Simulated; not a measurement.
Defect migration in zinc-blende AlP: Sc-vacancy pair (Sc on one host Al site, one Al site vacant), charge state -3. The step: one Al atom jumps into the vacancy from a nearby Al site (Sc-vacancy distance between ideal sites 3.90 → 6.75 Å); the atom moves 3.68 Å along (0.47, 0.00, -0.47) of the unit cell; the moving atom starts with neighbours P at 2.33, 2 P at 2.41, P at 2.42 Å and ends with P at 2.32, P at 2.40, 2 P at 2.42 Å. A PBE band (plane-wave PAW, a 2×2×2 k-point mesh shifted by half a step, 64 host sites, 73 SCF runs with any check of the saddle's order, static, no finite-size correction) gives a forward barrier of 1.50 eV. The program found a first-order saddle point. The charge state is imposed; whether it is stable for some Fermi level was not computed. Forms of the defect that were not tried may lie lower.

Single points at the band's start and saddle point can refine it. Rough cost of one point, in units of the band's mean SCF on the same machine:

```json
[
 {"Level": "PBE, a 3×3×3 k-point mesh shifted by half a step", "Cost of one point": "about 6"},
 {"Level": "r2SCAN at 500 eV, a 2×2×2 k-point mesh shifted by half a step", "Cost of one point": "about 4"}
]
```

**Question.** Which of these move the barrier by more than 0.1 eV, and how far does each move it?

**Answer.** PBE, a 3×3×3 k-point mesh shifted by half a step: 0.00 eV; r2SCAN at 500 eV, a 2×2×2 k-point mesh shifted by half a step: +0.19 eV. Each functional is compared with PBE at the same k-points.

The program is a quantum-chemistry and plane-wave code.
